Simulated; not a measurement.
Substrate model: Si(100) 2x1 dimer surface, one row of 4 dimers, 5 layers, bottom layer H-capped and fixed, every top atom capped by H; cell 7.7 x 15.3 Å; two neighbouring H replaced by OH; about 5 Å thick over the host's atoms, 24 atoms held; the lower dihydride is canted and the layers over it are shifted sideways by a few tenths of an Å, alike in all states. These are PBE-D3(BJ) (plane waves to 420 eV, PAW) values and carry that method's errors. Sampling: 2x1x1 k points. The slab states were run without spin polarisation. No Hubbard U. Results hold for this slab, coverage and mesh. Energies are static: no zero-point or thermal part. Each state was relaxed from one prepared geometry.

End state of this step: H2O attacks the fragment of TiCl4 (twice exchanged) and HCl forms. Atoms near the product:

| atom | x (Å) | y (Å) | z (Å) |
|---|---|---|---|
| H(60) | 8.789 | 12.111 | 9.007 |
| H(61) | 4.615 | 12.108 | 9.005 |
| O(62) | 5.164 | 8.340 | 8.996 |
| Ti(a0) | 6.708 | 8.110 | 9.908 |
| Cl(a2) | 6.528 | 12.399 | 11.129 |
| Cl(a4) | 6.723 | 6.063 | 10.769 |
| O(c0) | 6.721 | 9.340 | 11.285 |
| H(c1) | 6.509 | 11.074 | 11.153 |
| H(c2) | 7.439 | 9.333 | 11.941 |

**Question.** What energy does it take to move HCl into the gas, one a cell, with the surface relaxed behind it, and what are its closest contacts before it leaves?

**Answer.** 0.32 eV. Its closest contacts to the rest of the cell: H(c1)...O(c0) 1.75 Å, H(c1)...H(c2) 2.13 Å, Cl(a2)...H(61) 2.87 Å.
